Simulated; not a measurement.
Step by step: formation energy of CS2 (P6₂22) from the elements

Consider the formation energy of CS2 (P6₂22) from the elements. Reaction: 2 S (Fddd) + C (graphite) → CS2 (P6₂22). The sign is products less reactants. The value is per atom of the solid.

CS2 (P6₂22), 9 atoms in the cell; this is a hypothetical framework of the β-quartz type, built by hand, in which each C bonds to four S. It was relaxed with its symmetry kept, so it may not be a minimum. Ordinary CS2 is made of separate S=C=S molecules, and the value below doesn't apply to it. Conventional cell: a = b = 5.638 Å, c = 5.618 Å, α = β = 90.00°, γ = 120.00°.

The program with PAW potentials; structures come from PBE+D3(BJ) relaxations, nuclei static, no net charge. The program runs with its default PAW set. Larger cells are relaxed from a start prepared with the learned potential CHGNet, on a coarser mesh till forces fall under 0.03 eV/Å, which some starts already meet.

Total energies of the cells in eV, at zero smearing width. They compare only within one column; the weights balance every element.

```json
[
 {"cell": "CS2 (P6₂22)", "atoms": "9", "weight": "+16/3", "PBE+D3(BJ)": "-6158.78677"},
 {"cell": "S (Fddd)", "atoms": "32", "weight": "−1", "PBE+D3(BJ)": "-28872.18943"},
 {"cell": "C (graphite)", "atoms": "4", "weight": "−4", "PBE+D3(BJ)": "-1004.33912"}
]
```

PBE+D3(BJ): 16/3 × (-6158.78677) − (-28872.18943) − 4 × (-1004.33912) = 42.683 eV; dividing by 48 atoms gives 0.89 eV/atom.

What follows from the PBE+D3(BJ) value: A formula unit of CS2 has 3 atoms, so in this hypothetical framework it forms with 0.8892 × 3 = 2.668 eV, or 257.4 kJ/mol at 96.485 kJ/mol per eV.
